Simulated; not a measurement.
Starting geometry of a relaxation of a model of amorphous Hf18O39B2, as a machine-learned potential (CHGNet) left it. It is a model cell: composition and starting density were chosen by hand, and all elements were melted together.

```
CELL_PARAMETERS angstrom
      9.12844     0.00000     0.00000
      0.00000     9.12844     0.00000
      0.00000     0.00000     9.12844
ATOMIC_POSITIONS crystal
  Hf 0.55537 0.90296 0.42435
  Hf 0.18675 0.44230 0.32234
  Hf 0.57457 0.37117 0.86936
  Hf 0.38337 0.90539 0.82264
  Hf 0.68812 0.06399 0.04341
  Hf 0.49806 0.29009 0.22842
  Hf 0.80630 0.46846 0.16306
  Hf 0.22365 0.58950 0.78586
  Hf 0.38326 0.16542 0.57321
  Hf 0.25462 0.21323 0.97133
  Hf 0.47400 0.68978 0.11272
  Hf 0.17223 0.80673 0.40476
  Hf 0.85726 0.65178 0.62112
  Hf 0.54601 0.52638 0.54281
  Hf 0.87639 0.83752 0.24045
  Hf 0.04238 0.13563 0.50808
  Hf 0.03200 0.90798 0.86765
  Hf 0.90875 0.31405 0.79921
  O  0.19464 0.60298 0.46998
  O  0.20999 0.28579 0.50024
  O  0.69144 0.95886 0.25979
  O  0.38124 0.70134 0.92084
  O  0.49937 0.96172 0.63133
  O  0.74785 0.44892 0.40423
  O  0.05163 0.27497 0.95095
  O  0.72505 0.67623 0.17734
  O  0.55002 0.47958 0.08492
  O  0.85714 0.27027 0.56987
  O  0.01983 0.54001 0.17828
  O  0.01309 0.50423 0.71266
  O  0.32946 0.12495 0.77828
  O  0.65913 0.72362 0.50458
  O  0.22104 0.98675 0.97448
  O  0.97920 0.00110 0.35727
  O  0.09828 0.79180 0.19632
  O  0.49110 0.20139 0.01672
  O  0.43192 0.44974 0.36497
  O  0.09541 0.68279 0.96071
  O  0.88233 0.95226 0.03692
  O  0.40051 0.62522 0.65523
  O  0.72054 0.19154 0.85506
  O  0.94830 0.73701 0.43681
  O  0.23118 0.00081 0.49534
  O  0.71856 0.25101 0.17729
  O  0.54480 0.89975 0.99639
  O  0.26624 0.59425 0.16009
  O  0.19423 0.81607 0.73133
  O  0.51364 0.32605 0.65111
  O  0.40102 0.80482 0.30816
  O  0.49903 0.12958 0.38342
  O  0.70169 0.51214 0.70943
  O  0.27461 0.27576 0.18911
  O  0.87378 0.80344 0.75868
  O  0.97410 0.32835 0.35158
  O  0.79735 0.43892 0.95086
  O  0.33395 0.40933 0.87260
  O  0.00586 0.08791 0.72427
  B  0.12212 0.65384 0.11229
  B  0.85516 0.35079 0.44350
```

All values below come from PBE, scalar-relativistic without spin-orbit coupling (plane waves to 420 eV, PAW). Sampling: the zone centre alone; Fermi-Dirac width 0.02 eV; no spin polarisation. The cell may change its volume and shape.

Bonds are counted up to Hf-Hf 3.34 Å, Hf-O 2.64 Å, Hf-B 2.60 Å, O-O 1.58 Å, O-B 1.80 Å, B-B 1.97 Å. Two cations that share two anions don't count as bonded, nor two that share one unless they lie closer than Hf-Hf 3.25 Å, Hf-B 2.53 Å, B-B 1.80 Å.

Task: What does the relaxation do?

Result: The energy falls by 14 meV/atom in 12 steps, and the largest force component goes from 0.40 to 0.026 eV/Å. The run converged. The volume changes by +1.6 %, to 772.5 Å³ (the energy change holds a step of up to some meV/atom where a fresh plane-wave basis is taken at the new cell). Stress components of up to 0.1 GPa stay. Mean coordination at one set of cut-offs (metal atoms count anions alone where O, N, F or Cl are present): Hf 6.06 to 6.11, O 2.97 to 3.00, B 3.50 to 3.50.

Task: Which 6 atoms move most, and how (Å, apart from the cell's own change and a common shift)?

Result: 
```csv
atom,dx,dy,dz
O24,-0.17,-0.14,-0.15
O19,-0.03,0.02,-0.18
O34,0.08,-0.14,0.06
O22,0.15,-0.06,-0.03
O54,-0.11,-0.02,-0.11
O51,0.06,-0.11,-0.08
```
